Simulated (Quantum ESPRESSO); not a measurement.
**Worked example: self-consistent single point of AlSi3O8 (Pc, 24 atoms in the cell) in Quantum ESPRESSO**

Method of the run: PBEsol, GBRV 1.5 ultrasoft (PBESOL) pseudopotentials (plane waves; Quantum ESPRESSO).

The input file:

```fortran
&control
   calculation = 'scf'
   prefix = 'run'
   outdir = './tmp/'
   pseudo_dir = './'
   verbosity = 'high'
   tprnfor = .true.
   tstress = .true.
/
&system
   ibrav = 0
   nat = 24
   ntyp = 3
   ecutwfc = 40
   ecutrho = 200
   occupations = 'smearing'
   smearing = 'cold'
   degauss = 0.0073499
/
&electrons
   conv_thr = 1.0d-10
/
ATOMIC_SPECIES
Al    26.9815  al_pbesol_v1.uspp.F.UPF
Si    28.0850  si_pbesol_v1.uspp.F.UPF
O     15.9990  o_pbesol_v1.2.uspp.F.UPF
CELL_PARAMETERS bohr
  16.77759325     0.00000000     0.00000000
   0.00000000     9.52975657     0.00000000
 -16.11865331     0.00000000    16.95165025
ATOMIC_POSITIONS crystal
Al    0.34769000    0.64857000    0.66585000
Al    0.34769000    0.35143000    0.16585000
Si    0.00972000    0.86058000    0.32813000
Si    0.00972000    0.13942000    0.82813000
Si    0.66116000    0.15121000    0.83777000
Si    0.66116000    0.84879000    0.33777000
Si    0.98366000    0.36771000    0.16876000
Si    0.98366000    0.63229000    0.66876000
O     0.50694000    0.37709000    0.71529000
O     0.50694000    0.62291000    0.21529000
O     0.05691000    0.13970000    0.29038000
O     0.05691000    0.86030000    0.79038000
O     0.51776000    0.89753000    0.79509000
O     0.51776000    0.10247000    0.29509000
O     0.91548000    0.63810000    0.19856000
O     0.91548000    0.36190000    0.69856000
O     0.21970000    0.75114000    0.48624000
O     0.21970000    0.24886000    0.98624000
O     0.77856000    0.25467000    0.00459000
O     0.77856000    0.74533000    0.50459000
O     0.16798000    0.56765000    0.67626000
O     0.16798000    0.43235000    0.17626000
O     0.83444000    0.92749000    0.33310000
O     0.83444000    0.07251000    0.83310000
K_POINTS automatic
4 5 3  0 0 0
```

The program printed (abridged):

```
     Message from routine setup:
     using ibrav=0 with symmetry is DISCOURAGED, use correct ibrav instead
     G-vector sticks info
     --------------------
     sticks:   dense  smooth     PW     G-vecs:    dense   smooth      PW
     Sum        2553    2037    571               129535    92615   13705

     bravais-lattice index     =            0
     lattice parameter (alat)  =      16.7776  a.u.
     unit-cell volume          =    2710.3380 (a.u.)^3
     number of atoms/cell      =           24
     number of atomic types    =            3
     number of electrons       =       126.00
     number of Kohn-Sham states=           76
     kinetic-energy cutoff     =      40.0000  Ry
     charge density cutoff     =     200.0000  Ry
     scf convergence threshold =      1.0E-10
     mixing beta               =       0.7000
     number of iterations used =            8  plain     mixing
     Exchange-correlation= SLA  PW   PSX  PSC
                           (   1   4  10   8   0   0   0)

     crystal axes: (cart. coord. in units of alat)
               a(1) = (   1.000000   0.000000   0.000000 )
               a(2) = (   0.000000   0.568005   0.000000 )
               a(3) = (  -0.960725   0.000000   1.010374 )

     reciprocal axes: (cart. coord. in units 2 pi/alat)
               b(1) = (  1.000000 -0.000000  0.950860 )
               b(2) = (  0.000000  1.760548 -0.000000 )
               b(3) = (  0.000000  0.000000  0.989732 )

     ./al_pbesol_v1.uspp.F.UPF
     Pseudo is Ultrasoft + core correction, Zval =  3.0
     Using radial grid of  893 points,  3 beta functions with:
     Q(r) pseudized with  8 coefficients,  rinner =    0.900   0.900   0.900
                                                       0.900   0.900

     ./si_pbesol_v1.uspp.F.UPF
     Pseudo is Ultrasoft + core correction, Zval =  4.0
     Using radial grid of  899 points,  6 beta functions with:
   [... lines left out ...]
        17        O      tau(  17) = (  0.2197000  0.7511400  0.4862400  )
        18        O      tau(  18) = (  0.2197000  0.2488600  0.9862400  )
        19        O      tau(  19) = (  0.7785600  0.2546700  0.0045900  )
        20        O      tau(  20) = (  0.7785600  0.7453300  0.5045900  )
        21        O      tau(  21) = (  0.1679800  0.5676500  0.6762600  )
        22        O      tau(  22) = (  0.1679800  0.4323500  0.1762600  )
        23        O      tau(  23) = (  0.8344400  0.9274900  0.3331000  )
        24        O      tau(  24) = (  0.8344400  0.0725100  0.8331000  )

     number of k points=    21  Marzari-Vanderbilt smearing, width (Ry)=  0.0073
                       cart. coord. in units 2pi/alat
        k(    1) = (   0.0000000   0.0000000   0.0000000), wk =   0.0333333
        k(    2) = (   0.0000000   0.0000000   0.3299107), wk =   0.0666667
        k(    3) = (   0.0000000   0.3521096   0.0000000), wk =   0.0666667
   [... 18 lines left out ...]

     Dense  grid:   129535 G-vectors     FFT dimensions: (  75,  45, 108)

     Smooth grid:    92615 G-vectors     FFT dimensions: (  72,  40,  96)

     Initial potential from superposition of free atoms

     starting charge     125.9914, renormalised to     126.0000
     Self-consistent Calculation

     iteration #  1     ecut=    40.00 Ry     beta= 0.70
     Davidson diagonalization with overlap

---- Real-time Memory Report at c_bands before calling an iterative solver
           474 MiB given to the printing process from OS
           452 MiB allocation reported by mallinfo(arena+hblkhd)
------------------
     ethr =  1.00E-02,  avg # of iterations =  3.0

     total energy              =    -586.21803162 Ry
     estimated scf accuracy    <       5.62951280 Ry

     iteration #  2     ecut=    40.00 Ry     beta= 0.70
     Davidson diagonalization with overlap

---- Real-time Memory Report at c_bands before calling an iterative solver
           850 MiB given to the printing process from OS
           516 MiB allocation reported by mallinfo(arena+hblkhd)
------------------
     ethr =  4.47E-03,  avg # of iterations =  2.0

     total energy              =    -587.80063716 Ry
     estimated scf accuracy    <       4.45027105 Ry

     iteration #  3     ecut=    40.00 Ry     beta= 0.70
   [... lines left out ...]
------------------
     ethr =  3.53E-03,  avg # of iterations =  2.0

     total energy              =    -588.49910711 Ry
     estimated scf accuracy    <       0.92471658 Ry

   [... 13 blocks of this kind left out ...]

     iteration # 17     ecut=    40.00 Ry     beta= 0.70
     Davidson diagonalization with overlap

---- Real-time Memory Report at c_bands before calling an iterative solver
           897 MiB given to the printing process from OS
           539 MiB allocation reported by mallinfo(arena+hblkhd)
------------------
     ethr =  8.16E-13,  avg # of iterations =  3.3

     total energy              =    -588.61847702 Ry
     estimated scf accuracy    <          6.0E-10 Ry

     iteration # 18     ecut=    40.00 Ry     beta= 0.70
     Davidson diagonalization with overlap

---- Real-time Memory Report at c_bands before calling an iterative solver
           897 MiB given to the printing process from OS
           539 MiB allocation reported by mallinfo(arena+hblkhd)
------------------
     ethr =  4.79E-13,  avg # of iterations =  2.0
     End of self-consistent calculation

          k = 0.0000 0.0000 0.0000 ( 11619 PWs)   bands (ev):

   -19.1238 -18.9134 -18.6054 -18.1538 -17.8351 -17.5825 -17.4204 -17.4181
   -17.3890 -17.2653 -16.8407 -16.8157 -16.7598 -16.6385 -16.5992 -16.5990
    -8.9971  -8.4130  -7.7079  -6.7145  -6.2865  -6.1270  -5.6640  -5.5933
    -5.4824  -5.4797  -4.8049  -4.7712  -4.4189  -4.3443  -4.2383  -4.2198
    -3.1046  -3.1025  -2.7307  -2.7141  -2.6247  -2.5619  -2.4825  -2.3929
    -2.1662  -2.1306  -2.1248  -1.9629  -1.7575  -1.7570  -1.7043  -1.6575
    -1.4919  -1.4121  -1.3809  -1.2858  -1.2415  -1.1898  -1.1111  -0.7844
    -0.7705  -0.6925  -0.6347  -0.3687  -0.2656  -0.2332  -0.1299  -0.1144
     5.4333   7.4639   7.6527   7.8816   8.4285   8.5462   8.7408   8.7755
     9.0103   9.2902   9.4075   9.6828

     occupation numbers
     1.0000   1.0000   1.0000   1.0000   1.0000   1.0000   1.0000   1.0000
     1.0000   1.0000   1.0000   1.0000   1.0000   1.0000   1.0000   1.0000
     1.0000   1.0000   1.0000   1.0000   1.0000   1.0000   1.0000   1.0000
     1.0000   1.0000   1.0000   1.0000   1.0000   1.0000   1.0000   1.0000
     1.0000   1.0000   1.0000   1.0000   1.0000   1.0000   1.0000   1.0000
     1.0000   1.0000   1.0000   1.0000   1.0000   1.0000   1.0000   1.0000
     1.0000   1.0000   1.0000   1.0000   1.0000   1.0000   1.0000   1.0000
     1.0000   1.0000   1.0000   1.0749   0.8280   0.5950   0.0641   0.0388
     0.0000   0.0000   0.0000   0.0000   0.0000   0.0000   0.0000   0.0000
     0.0000   0.0000   0.0000   0.0000

          k = 0.0000 0.0000 0.3299 ( 11599 PWs)   bands (ev):

   -19.0823 -18.9821 -18.5108 -18.3098 -17.7132 -17.6076 -17.4175 -17.4175
   -17.3451 -17.2780 -16.8772 -16.8496 -16.7120 -16.6614 -16.5991 -16.5991
    -8.8596  -8.5659  -7.5510  -7.1083  -6.1027  -6.0870  -5.6319  -5.5945
    -5.4796  -5.4686  -4.7694  -4.7693  -4.4253  -4.3701  -4.2653  -4.2474
    -3.1111  -3.1059  -2.6653  -2.6646  -2.5769  -2.4852  -2.4846  -2.4034
    -2.1288  -2.1074  -2.0638  -2.0051  -1.8951  -1.8326  -1.7366  -1.7001
    -1.5018  -1.4647  -1.3327  -1.3065  -1.1941  -1.1198  -1.0190  -0.8740
   [... lines left out ...]
     the Fermi energy is    -0.2066 ev
!    total energy              =    -588.61847702 Ry
   [... lines left out ...]
     atom   12 type  3   force =    -0.00221478    0.00047771   -0.00513708
     atom   13 type  3   force =     0.00837484    0.00081410    0.00019917
     atom   14 type  3   force =     0.00837484   -0.00081410    0.00019917
     atom   15 type  3   force =     0.00380978   -0.00131490    0.00397525
     atom   16 type  3   force =     0.00380978    0.00131490    0.00397525
     atom   17 type  3   force =    -0.00714517    0.00390933   -0.00653573
     atom   18 type  3   force =    -0.00714517   -0.00390933   -0.00653573
     atom   19 type  3   force =     0.00383427    0.00193631    0.00154655
     atom   20 type  3   force =     0.00383427   -0.00193631    0.00154655
     atom   21 type  3   force =    -0.00874786    0.00440658   -0.00183277
     atom   22 type  3   force =    -0.00874786   -0.00440658   -0.00183277
     atom   23 type  3   force =     0.00119740   -0.00439347    0.00146290
     atom   24 type  3   force =     0.00119740    0.00439347    0.00146290

     Total force =     0.035504     Total SCF correction =     0.000010

          total   stress  (Ry/bohr**3)                   (kbar)     P=      -11.91
  -0.00007412   0.00000000  -0.00000344          -10.90        0.00       -0.51
   0.00000000  -0.00009915   0.00000000            0.00      -14.59        0.00
  -0.00000344   0.00000000  -0.00006972           -0.51        0.00      -10.26

   JOB DONE.
```

The run converged in 18 iterations.

The starting cell comes from a database of computed structures (which also holds hypothetical and non-ambient phases and stackings), without a prior relaxation at this level. The run gives no clean gap (levels at the Fermi energy touch, overlap or are partly filled at this smearing), which alone does not show that the compound is a metal. The formula has no cation to balance the charge of Al on Si-like sites, so the oxygen valence band is short of electrons and the Fermi energy lies in its top. The run was without spin polarisation: magnetic states, with holes localised on oxygen, were not tried and may lie lower.

Cost on one core of a shared machine: roughly 20 min.
